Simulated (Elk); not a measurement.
# Short convergence ladders for Pd (Fm-3m, 1 atom in the cell)

```
CELL_PARAMETERS angstrom
      0.00000     1.95084     1.95084
      1.95084     0.00000     1.95084
      1.95084     1.95084     0.00000
ATOMIC_POSITIONS crystal
  Pd 0.00000 0.00000 0.00000
```

Base method: PBE, all-electron FP-LAPW, Elk's shipped species files, APW+lo basis with extra local orbitals (Elk).

Base settings: xctype = 20; rgkmax = 8; stype = 3; swidth = 0.00367493 Ha; ngridk = 10 10 10; gmaxvr = 14 1/bohr; nxlo = 2; lorbcnd = true; rmtscf = 0.94; lmaxi = 3.

**The density cutoff**

The second cell is the first with its lattice scaled by 0.98.

The mesh stays at the base's, so the ladder's end is converged at best in this setting alone.

Only quantities that move along the ladder and can be compared are tabulated.

| gmaxvr | free energy less the last step's (meV/atom) | energy of the compressed cell less the first (meV/atom) |
|---|---|---|
| 6.5 1/bohr | 0.67 | 69.07 |
| 7.3 1/bohr | 0.76 | 69.60 |
| 9.3 1/bohr | 0.84 | 68.77 |
| 10.4 1/bohr | 0.69 | 68.81 |
| 11.3 1/bohr | 0.48 | 68.73 |
| 13.1 1/bohr | 0.21 | 68.74 |
| 14 1/bohr | 0.00 | 68.72 |

Coarsest gmaxvr that holds the energy of the compressed cell less the first within 0.5 meV/atom of the last step, with all finer ones: 9.3 1/bohr; the step before is off by 0.88 meV/atom.

**The setting lmaxapw**

The mesh stays at the base's, so the ladder's end is converged at best in this setting alone.

Only quantities that move along the ladder and can be compared are tabulated.

| lmaxapw | free energy less the last step's (meV/atom) |
|---|---|
| 6 | -81.21 |
| 7 | -35.45 |
| 9 | -3.62 |
| 10 | -0.66 |
| 12 | -0.02 |
| 14 | 0.00 |

Coarsest lmaxapw that holds the free energy within 1 meV/atom of the last step, with all finer ones: 10; the step before is off by 3.6 meV/atom.

On the base run: the starting cell has typed, rounded lattice constants, without a prior relaxation at this level. Its lattice was rescaled by up to half a per cent. Spin polarisation is off. Values depend on the basis (sphere radii, cutoffs, local orbitals), which need not be converged.

Left out of this page: 2 runs of the series outside the window shown, repeating another row's setting, or not comparable.
